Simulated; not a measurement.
Input for Hf-slab on MoSe2 (a run towards one local minimum of the spacing) (MoSe2 trigonal-prismatic (1H); facing Hf atop Se, held by symmetry; layers strained to one cell):

Input:
```yaml
crystal:
  lattice:
    - [3.28228097, 0.0, 0.0]
    - [-1.641140485, 2.842538702, 0.0]
    - [0.0, 0.0, 31.74]
  atoms:
    - { symbol: Se, position: [0.666666667, 0.333333333, 0.287428474] }
    - { symbol: Mo, position: [0.333333333, 0.666666667, 0.34005739] }
    - { symbol: Se, position: [0.666666667, 0.333333333, 0.393840209] }
    - { symbol: Hf, position: [0.666666667, 0.333333333, 0.480537898] }
    - { symbol: Hf, position: [0.0, 0.0, 0.555087556] }
    - { symbol: Hf, position: [0.666666667, 0.333333333, 0.635909909] }
    - { symbol: Hf, position: [0.0, 0.0, 0.708839963] }
  symmetry: { detect: true }
basis:
  ecutwfc: 500
  ecutrho_ratio: 4
  xc_grid: 4
kpoints:
  mp_grid: { grid: [15, 15, 1] }
hamiltonian:
  xc: r2scan
  dispersion: none
  pseudopotentials: { kind: paw }
scf:
  n_extra_bands: 25
  occupations: { method: fermi_dirac, width: 0.05 }
  convergence: { dr2_threshold: 0.000000001 }
output:
  eigenvalues: true
efield:
  axis: 3
  dipole_correction: true
```

Calculation: r2SCAN (plane waves to 500 eV, PAW). Scalar-relativistic, without spin–orbit coupling; the runs are not spin-polarised. Its k-point mesh 15×15×1, Fermi–Dirac width 0.05 eV. A dipole correction is on.

### Question
Write the closing report of this run, without the band table and long remarks, to eight decimals at most.

### Answer
```
SCF converged after 21 iterations
an eigenvalue changed by more than its tolerance at an iteration that met the thresholds in force, so the SCF went on 2 times, its first undamped step at …
Free energy (F): -78856.616879 eV
Harris-Foulkes:  -78856.616879 eV  (|F-HF|=5.38e-10)
Internal energy: -78856.564960 eV  (E = F + TS)
E sigma→0 (E₀):  -78856.590920 eV
Entropy (-TS):   -0.051919 eV (-7.417 meV/atom)
Fermi energy:    6.524672 eV
Dipole field:    D = 0.004412 V/Å  (p = 0.007221 e·Å, saw-weighted, corrected)
Work function:   Φ+ = 4.3816 eV   Φ− = 4.5217 eV
Levels:          The Fermi level and band energies are counted from a zero that moves with the ramp; work functions are not
--- Per-component energies (eV) ---
  E_band       = -2462.177893
  E_kinetic    = 2372.421134
  E_local      = -334843.048077  (includes V_loc(G=0)·N_el)
  E_nonlocal   = -6042.660541
  E_hartree    = 165825.581075
  E_xc         = -1506.560176
  E_vxc        = -1638.271311  (∫ρ·V_xc dr)
  E_paw        = -34875.320522  (= ΣΔE_a)
  E_vpaw       = 5953.317417  (= ΣTr[D̂ρ^β])
  E_aug_tail   = -0.000414  (compensation charges beyond the density's cutoff)
  E_vtau       = 85.294474  (kinetic-family band-sum trace: ∫τ·v_τ [+ j·A + Jᵃ·Aᵃ] dr)
  E_efield     = 0.000016  (sawtooth field / dipole correction)
  E_vefield    = -0.396402  (∫n·V_field dr)
  E_ewald      = 130215.487202
  E_core_change = -2.464657  (= ΣΔE_core)
  E_smearing   = -0.051919  (= −TS)
  E_closure    = 0.000000  (closes the sum)
  Σ components = -78856.616879   (vs F -78856.616879, Δ=0.00e0)
```

Cost: very roughly 2.9 core-minutes.
